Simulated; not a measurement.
Consider this model of molten hafnium silicate (Si12Hf8O40). The frame is taken from the liquid, at a set temperature of 3400 K (mean kinetic temperature of the stretch 3362 K), run with the CHGNet potential and a short-range wall. O atoms were pushed apart under 1.9 Å during the dynamics, to hinder bonds among them. The volume is set by the preparation, not predicted. It is a model cell: composition and starting density were chosen by hand, and all elements were melted together. The stretch lasted under a few ps.

```
Hf2O10Si3
1.0
    9.37535     0.00000     0.00000
    0.00000     9.37535     0.00000
    0.00000     0.00000     9.37535
Si Hf O
12 8 40
Direct
  0.70507   0.71117   0.69935
  0.87570   0.29770   0.71835
  0.15644   0.86777   0.98392
  0.64947   0.86937   0.22331
  0.94161   0.62102   0.86599
  0.91530   0.63117   0.19612
  0.99334   0.70101   0.50873
  0.29065   0.52202   0.54165
  0.21446   0.59114   0.00327
  0.75477   0.07667   0.44050
  0.26662   0.04701   0.78739
  0.85877   0.28881   0.24369
  0.40695   0.89878   0.49267
  0.45519   0.43501   0.85968
  0.70387   0.14047   0.96267
  0.26598   0.02873   0.23825
  0.56905   0.19285   0.63192
  0.42813   0.33856   0.24857
  0.06024   0.07184   0.51317
  0.11512   0.21766   0.01331
  0.90863   0.16770   0.81261
  0.64596   0.58557   0.80211
  0.95226   0.68892   0.02826
  0.32352   0.93272   0.95923
  0.97517   0.64992   0.35814
  0.82262   0.75388   0.81667
  0.34640   0.48381   0.37301
  0.70039   0.32203   0.70247
  0.67078   0.19124   0.32849
  0.25596   0.27116   0.12549
  0.96488   0.26889   0.57836
  0.47960   0.86427   0.27714
  0.87519   0.23363   0.06572
  0.06228   0.97469   0.08512
  0.30602   0.06018   0.60687
  0.69588   0.97758   0.09008
  0.12323   0.55216   0.52171
  0.73432   0.70799   0.23092
  0.08347   0.46208   0.02058
  0.58445   0.29394   0.98533
  0.11691   0.98845   0.78150
  0.43701   0.12841   0.24648
  0.84610   0.45945   0.17771
  0.89949   0.13228   0.36019
  0.34408   0.71638   0.55498
  0.00581   0.87318   0.54638
  0.48707   0.32140   0.46965
  0.38888   0.51268   0.04106
  0.13597   0.17091   0.33853
  0.23419   0.72164   0.10874
  0.62954   0.83946   0.63856
  0.73850   0.92327   0.40115
  0.48242   0.11358   0.80210
  0.81610   0.66486   0.55386
  0.37479   0.45261   0.66674
  0.25393   0.22616   0.84001
  0.95052   0.45390   0.81576
  0.15088   0.71155   0.87092
  0.72950   0.06373   0.60840
  0.22931   0.90865   0.37771
```

Level of theory: PBE, scalar-relativistic without spin-orbit coupling (plane waves to 420 eV, PAW). Sampling: the zone centre alone; Fermi-Dirac width 0.1 eV; no spin polarisation.

**Question.** What static pressure (without the ions' kinetic part) does the frame have on this sampling and cutoff?

**Answer.** 0.28 GPa

**Question.** List the forces that the calculation returns.

**Answer.** 
| atom | Fx | Fy | Fz |
|---|---|---|---|
| Si1 | 1.86 | -2.53 | -1.71 |
| Si2 | 0.67 | 3.89 | -0.14 |
| Si3 | 2.21 | -2.08 | -0.49 |
| Si4 | 1.94 | -1.47 | 2.84 |
| Si5 | -1.30 | 1.26 | -0.24 |
| Si6 | -5.48 | 0.15 | 0.53 |
| Si7 | -2.05 | -0.33 | 4.96 |
| Si8 | 0.57 | 4.79 | -4.68 |
| Si9 | -0.98 | -1.73 | 2.22 |
| Si10 | -0.47 | 3.67 | -2.39 |
| Si11 | 7.22 | 3.93 | 1.42 |
| Si12 | -2.42 | -1.66 | -0.76 |
| Hf13 | 2.37 | -4.89 | 1.01 |
| Hf14 | 4.81 | -0.38 | -0.25 |
| Hf15 | 2.23 | -2.10 | -1.94 |
| Hf16 | -1.18 | 2.34 | -6.63 |
| Hf17 | -3.84 | 0.76 | -2.85 |
| Hf18 | 1.33 | 0.16 | 2.25 |
| Hf19 | 1.47 | 1.88 | 0.20 |
| Hf20 | -4.54 | 0.71 | -4.71 |
| O21 | -1.24 | -2.10 | 3.95 |
| O22 | -4.11 | -2.82 | 0.63 |
| O23 | -0.98 | -0.39 | 3.56 |
| O24 | -1.97 | 1.72 | -1.48 |
| O25 | 0.12 | -0.76 | -9.10 |
| O26 | 4.93 | -0.73 | 1.72 |
| O27 | -1.88 | 1.13 | 0.40 |
| O28 | 1.93 | 2.16 | 1.65 |
| O29 | 1.32 | 2.67 | -0.96 |
| O30 | 2.86 | 0.59 | 2.33 |
| O31 | 1.08 | -0.41 | -0.99 |
| O32 | 1.35 | -0.01 | 0.11 |
| O33 | 0.65 | -0.56 | 3.12 |
| O34 | 1.54 | 1.03 | -0.29 |
| O35 | -0.17 | -0.42 | 0.23 |
| O36 | -0.91 | -1.00 | 0.96 |
| O37 | -1.57 | 1.38 | 2.24 |
| O38 | 1.00 | 1.04 | -1.88 |
| O39 | 3.86 | 0.80 | 0.14 |
| O40 | -2.21 | 2.96 | 1.22 |
| O41 | -3.80 | -2.35 | 1.09 |
| O42 | 0.97 | 0.75 | 0.85 |
| O43 | 1.10 | -0.19 | 2.50 |
| O44 | 1.92 | 0.50 | -0.52 |
| O45 | 0.24 | -1.11 | 0.12 |
| O46 | 0.44 | -1.50 | -0.58 |
| O47 | 0.92 | -2.95 | 0.00 |
| O48 | -2.13 | 0.58 | -1.58 |
| O49 | 1.71 | -0.89 | 0.28 |
| O50 | -1.35 | 2.59 | 0.55 |
| O51 | -4.97 | 2.28 | -1.27 |
| O52 | -2.39 | -5.38 | -5.09 |
| O53 | 0.84 | -0.48 | 0.47 |
| O54 | 1.83 | -0.75 | 1.73 |
| O55 | -0.14 | -0.76 | 2.76 |
| O56 | -1.40 | -0.53 | 1.08 |
| O57 | -1.82 | 0.30 | -2.06 |
| O58 | -1.08 | -1.52 | -1.18 |
| O59 | 0.66 | 1.55 | -0.02 |
| O60 | -1.58 | -2.76 | 4.68 |
(forces in eV/Å)
